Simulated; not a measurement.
How far PBE and r2SCAN part for Mg2OsH6, strain tensor (xx, yy, zz, yz, xz, xy) = (+0.33, +1.44, +0.57, −2.76, +1.58, +0.52) %

Consider Mg2OsH6 (space group Fm-3m, No. 225; a = 6.680 Å; a cell from a computed database, its experimental status unchecked). Axes: x, y, z lie along the cube axes.

(Cell as relaxed with PBE.)

Levels (PAW, earlier PAW set): PBE (420 eV, no spin-orbit coupling); r2SCAN (500 eV, no spin-orbit coupling).

Each level relaxes its own structure.

```csv
base,PBE,r2SCAN
volume per atom,8.28 Å³,8.15 Å³
lattice parameter a,6.680 Å,6.646 Å
band gap,3.32 eV,3.82 eV
```

Perturbation: strain tensor (xx, yy, zz, yz, xz, xy) = (+0.33, +1.44, +0.57, −2.76, +1.58, +0.52) %; the atoms relax in the strained cell.

| quantity | PBE | r2SCAN |
|---|---|---|
| valley order (the lowest conduction-band minima on the path, energy above the VBM, named in the base's zone) | a point along [100], about 0.8 Å⁻¹ from Γ 3.20 eV; a point along [010], about 0.8 Å⁻¹ from Γ 3.23 eV; a point along [001], about 0.8 Å⁻¹ from Γ 3.23 eV; L along [1-1-1] 3.40 eV | [?] |
| shift of the gap caused by the change | -0.11 eV | [?] |
| shortest interatomic distance | 1.699 Å | [?] |
| largest internal atomic displacement | 0.028 Å | [?] |

### Question
Predict the r2SCAN column.

### Answer

- valley order (the lowest conduction-band minima on the path, energy above the VBM, named in the base's zone), r2SCAN: X along [100] 3.77 eV; a point along [010], about 0.8 Å⁻¹ from Γ 3.79 eV; a point along [001], about 0.8 Å⁻¹ from Γ 3.80 eV; L along [1-1-1] 4.18 eV
- shift of the gap caused by the change, r2SCAN: -0.06 eV
- shortest interatomic distance, r2SCAN: 1.686 Å
- largest internal atomic displacement, r2SCAN: 0.189 Å

They order the valleys differently; PBE's shift of the gap caused by the change lies 0.055 eV below r2SCAN's; PBE's shortest interatomic distance lies 0.013 Å above r2SCAN's (0.8 %); PBE's largest internal atomic displacement lies 0.161 Å below r2SCAN's. Neither level is exact; r2SCAN is the comparison here, not a measurement.

With Os present, leaving out spin-orbit coupling can change the band edges. Whether these cells are dynamically stable was not tested.
